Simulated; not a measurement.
Levels about the gap of amorphous Si$_{24}$O$_{30}$C$_{8}$N$_{6}$H$_{6}$ (74 atoms in a cell of 1029 Å³, 2.16 g/cm³; zone centre alone, so wide bands show as single levels with stretches between that a denser mesh fills), at the geometry that PBE relaxed, where it gives 0.1 GPa on a denser mesh. Exact exchange is cut at the faces of this small cell, which leaves a finite-size error. The participation number counts the atoms over which a state spreads; weights are charges in smoothed Voronoi cells. The levels come from a single point, so bond lengths are those of that geometry. Method of the levels: HSE06, scalar-relativistic without spin-orbit coupling. Sampling: the zone centre alone; Fermi-Dirac width 0.01 eV; collinear spin, started from moments on atoms (the moments died out). At PBE the levels at the empty edge of the gap are localised (band-tail or defect states), and the nearest spread-out levels lie 1.4 eV apart at the zone centre.

A CHGNet melt-quench gave the starting glass, which DFT then relaxed. O and N atoms were pushed apart under 1.9 Å during the dynamics, to hinder bonds among them. The hot cell started wider than the set density and was brought back towards it in steps. It is the lowest in DFT energy of 2 quenches. It is a model cell: composition and starting density were chosen by hand, and all elements were melted together. No dispersion term was used. Its density started from a set value of 2.20 and ended at 2.16 g/cm³. The simulated quench (nominally 470 K/ps over its main leg) is rapid and tends to freeze in more defects than a deposited or slowly cooled glass has. Values belong to this one cell and scatter from quench to quench. The volume was free in the relaxation, at fixed shape. Stress components on the final sampling reach 1.5 GPa.

```json
[
 {"E - E(highest filled), eV": "-1.05", "filling": "filled", "spin": "up", "participation number": "12.2", "largest on": "Si, 4 neighbours", "weight Si": "0.60", "weight C": "0.16", "weight O": "0.14", "weight N": "0.08"},
 {"E - E(highest filled), eV": "-0.94", "filling": "filled", "spin": "dn", "participation number": "17.7", "largest on": "C, 3 neighbours", "weight Si": "0.44", "weight C": "0.23", "weight O": "0.20", "weight N": "0.11"},
 {"E - E(highest filled), eV": "-0.94", "filling": "filled", "spin": "up", "participation number": "17.7", "largest on": "C, 3 neighbours", "weight Si": "0.44", "weight C": "0.23", "weight O": "0.20", "weight N": "0.11"},
 {"E - E(highest filled), eV": "-0.29", "filling": "filled", "spin": "up", "participation number": "5.3", "largest on": "Si, 3 neighbours", "weight Si": "0.73", "weight C": "0.03", "weight O": "0.16", "weight N": "0.05"},
 {"E - E(highest filled), eV": "-0.29", "filling": "filled", "spin": "dn", "participation number": "5.3", "largest on": "Si, 3 neighbours", "weight Si": "0.73", "weight C": "0.03", "weight O": "0.16", "weight N": "0.05"},
 {"E - E(highest filled), eV": "0.00", "filling": "filled", "spin": "dn", "participation number": "6.5", "largest on": "C, 3 neighbours", "weight Si": "0.16", "weight C": "0.56", "weight O": "0.20", "weight N": "0.05"},
 {"E - E(highest filled), eV": "0.00", "filling": "filled", "spin": "up", "participation number": "6.5", "largest on": "C, 3 neighbours", "weight Si": "0.16", "weight C": "0.56", "weight O": "0.20", "weight N": "0.05"},
 {"E - E(highest filled), eV": "1.81", "filling": "empty", "spin": "dn", "participation number": "5.0", "largest on": "C, 3 neighbours", "weight Si": "0.25", "weight C": "0.37", "weight O": "0.12", "weight N": "0.25"},
 {"E - E(highest filled), eV": "1.81", "filling": "empty", "spin": "up", "participation number": "5.0", "largest on": "C, 3 neighbours", "weight Si": "0.25", "weight C": "0.37", "weight O": "0.12", "weight N": "0.25"},
 {"E - E(highest filled), eV": "2.23", "filling": "empty", "spin": "up", "participation number": "16.8", "largest on": "Si, 3 neighbours", "weight Si": "0.49", "weight C": "0.12", "weight O": "0.31", "weight N": "0.05"},
 {"E - E(highest filled), eV": "2.23", "filling": "empty", "spin": "dn", "participation number": "16.8", "largest on": "Si, 3 neighbours", "weight Si": "0.49", "weight C": "0.12", "weight O": "0.31", "weight N": "0.05"},
 {"E - E(highest filled), eV": "2.63", "filling": "empty", "spin": "up", "participation number": "14.6", "largest on": "Si, 3 neighbours", "weight Si": "0.59", "weight C": "0.12", "weight O": "0.22", "weight N": "0.06"},
 {"E - E(highest filled), eV": "2.63", "filling": "empty", "spin": "dn", "participation number": "14.6", "largest on": "Si, 3 neighbours", "weight Si": "0.59", "weight C": "0.12", "weight O": "0.22", "weight N": "0.06"},
 {"E - E(highest filled), eV": "2.69", "filling": "empty", "spin": "up", "participation number": "10.5", "largest on": "C, 3 neighbours", "weight Si": "0.20", "weight C": "0.47", "weight O": "0.19", "weight N": "0.11"}
]
```

Most localised among these is the empty level at +1.81 eV, on a C atom, which has 3 neighbours (N 1.27 Å, Si 1.95 Å, Si 2.02 Å).
